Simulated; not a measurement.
A geometry from early in the relaxation of H on the 1x1 (100) surface of monoclinic ZrO2 (cut with top plane 2 O), one in a 1x1 cell, started at the site 'hollow O-O-O'.

Host crystal: monoclinic ZrO2, with a band gap (PBE, scalar-relativistic without spin-orbit coupling).

```
CELL_PARAMETERS angstrom
      5.24177     0.00000     0.00000
      0.00000     5.37884     0.00000
      0.00000     0.00000    29.00000
ATOMIC_POSITIONS crystal
  O  0.19624 0.87249 0.33776
  O  0.30376 0.37249 0.33776
  Zr 0.07348 0.16444 0.37438
  Zr 0.42652 0.66444 0.37438
  O  0.74107 0.90195 0.40069
  O  0.75893 0.40195 0.40069
  O  0.24260 0.43749 0.42438
  O  0.25740 0.93749 0.42438
  Zr 0.55443 0.17422 0.45111
  Zr 0.94557 0.67422 0.45111
  O  0.66766 0.50149 0.48762
  O  0.83234 0.00149 0.48762
  O  0.16766 0.67439 0.51238
  O  0.33234 0.17439 0.51238
  Zr 0.05443 0.00165 0.54889
  Zr 0.44557 0.50165 0.54889
  O  0.74260 0.73839 0.57562
  O  0.75740 0.23839 0.57562
  O  0.24107 0.27393 0.59931
  O  0.25893 0.77393 0.59931
  Zr 0.57348 0.01144 0.62562
  Zr 0.92652 0.51144 0.62562
  O  0.69624 0.30339 0.66224
  O  0.80376 0.80339 0.66224
  H  0.19624 0.14451 0.65258
```

Model: 25-atom slab, 9.4 Å thick at the start under the adsorbate (thin: gaps and levels are the slab's own), 4x4x1 mesh, Fermi-Dirac 0.01 eV, dipole correction, one frame; no symmetry held; spin-polarised, no spin-orbit, no U, no dispersion correction.

Task: Which of the free atoms feel forces over three tenths of the largest in PBE, and what are they? Held atoms (counted from 1): 1, 2, 3, 4, 5, 6, 7, 8, 9, 10, 11, 12.

Result: 

| atom | Fx (eV/Å) | Fy | Fz |
|---|---|---|---|
| Zr21 | 0.02 | -0.24 | 0.73 |
| O19 | -0.04 | 0.15 | -0.66 |
| Zr22 | -0.33 | 0.30 | 0.51 |
| H25 | 0.10 | -0.16 | 0.50 |
| Zr16 | 0.29 | 0.28 | -0.11 |
| O20 | -0.07 | -0.14 | -0.31 |
| Zr15 | -0.20 | -0.24 | -0.07 |
| O23 | 0.15 | 0.16 | -0.13 |
